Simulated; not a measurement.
Take BaZrO3 in the cubic perovskite structure (space group Pm-3m, No. 221; a = 4.227 Å) as the base. Axes: x, y, z lie along the cube axes.

Level of theory: PBE (PAW; 420 eV plane waves; no SOC).

Base values:

```
Quantity           Result
---------------  --------
Volume per atom  15.11 Å³
```

Perturbation: compressive biaxial strain of 1.50 % in the plane normal to [111], as in epitaxy on a mismatched substrate; the out-of-plane cell vector and the atoms relax.

Question: What happens to the energy relative to the base, volume per atom and in-plane stress?

Answer: The energy increases by 6.2 meV/atom; the volume per atom shrinks by 0.284 Å³ to 14.82 Å³; the mean in-plane stress (compression positive) comes out as +4.5 GPa.

Stability against distortions was not tested.
